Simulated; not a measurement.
Bond-angle distributions (per cent of the angles at each element, bins of 10°) of a relaxed model of amorphous Mo16Si32 at 5.66 g/cm³. These are PBE, scalar-relativistic without spin-orbit coupling (plane waves to 420 eV, PAW) values and carry that method's errors.

Preparation: random packing, a CHGNet melt and quench, and a DFT relaxation. The hot cell started wider than the set density and was brought back towards it in steps. It is the lowest in DFT energy of 2 quenches. It is a model cell: composition and starting density were chosen by hand, and all elements were melted together. No dispersion term was used. Its density started from a set value of 5.63 and ended at 5.66 g/cm³. The simulated quench (nominally 200 K/ps over its main leg) is rapid and tends to freeze in more defects than a deposited or slowly cooled glass has. Values belong to this one cell and scatter from quench to quench. Volume and shape were free in the relaxation. On a 2×2×2 Γ-centred mesh force components of up to 0.28 eV/Å stay, since the relaxation ran on one k-point at (1/4, 1/4, 1/4).

Cut-offs for bonds: Mo-Mo 3.64 Å, Mo-Si 3.26 Å, Si-Si 2.74 Å. The table starts at 50°; a few per cent of the angles at Mo are smaller and are not listed.

```csv
angle (°),at Mo,at Si
50-60,18,12
60-70,8,16
70-80,5,11
80-90,6,6
90-100,11,5
100-110,12,9
110-120,7,14
120-130,7,8
130-140,6,8
140-150,7,4
150-160,5,3
160-170,2,3
170-180,1,1
```

They go with these counts of neighbours within the cut-offs, Mo-Mo and Si-Si contacts included: Mo mean 12.7, most often 13; Si mean 7.3, most often 8.
